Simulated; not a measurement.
Worked energetics: beta-cristobalite SiO2(100) with geminal silanols

System: beta-cristobalite SiO2(100) with geminal silanols in a 10.3 x 10.3 Å surface cell, sampled on 1x1x1. These are PBE-D3(BJ) (plane waves to 420 eV, PAW) values and carry that method's errors. The slab states were run without spin polarisation. Energies are electronic; tops by NEB or saddle search, between relaxed ends that need not be the lowest states, on an unconverged cell and mesh. A partial Hessian shows a single imaginary mode at the top, within the atoms moved.

Step: BH3 exchanges a ligand with a surface O-H group and H2 forms.

The adsorption energy of BH3 at the start, against the free BH3 and the surface before it arrives, is -1.12 eV.

Total energies of the cell in eV (only differences have meaning):

```json
[
 {"state": "start", "energy (eV)": "-21742.792"},
 {"state": "top of the barrier", "energy (eV)": "-21741.923"},
 {"state": "end", "energy (eV)": "-21742.771"}
]
```

**Question.** Work out the barrier, the reaction energy, the back barrier, whether reaction or desorption wins, the rate at 523 K and the temperature at which it reaches one per second, for an assumed prefactor of 1e13 per second.

**Answer.** Barrier = -21741.923 - (-21742.792) = 0.87 eV. Reaction energy = -21742.771 - (-21742.792) = +0.02 eV. Back barrier = -21741.923 - (-21742.771) = 0.85 eV.
Against the free BH3 and the slab the top lies at adsorption energy + barrier = -1.12 + 0.87 = -0.25 eV, below the separated reactants, so on energy alone an adsorbed molecule reacts more readily than it leaves.
With equal prefactors, reaction over desorption at 523 K = exp((1.12 - 0.87) / 0.0451) = about 10^2.4; desorption usually has the larger prefactor, which lowers this ratio.
With an assumed prefactor of 1e13 per second, the rate at 523 K (kT = 0.0451 eV) is 1e13 x exp(-0.87 / 0.0451) = about 10^4.6 per second, and it reaches one per second at T = 0.87 / (8.617e-5 x ln 1e13) = about 340 K. A hydrogen atom moves in this step, so zero-point energy and tunnelling, left out here, usually make it faster, above all at low temperature.

Here BH3 is the monomer. The cristobalite slab is an idealised model of a hydroxylated silica surface, not a relaxed bulk phase.
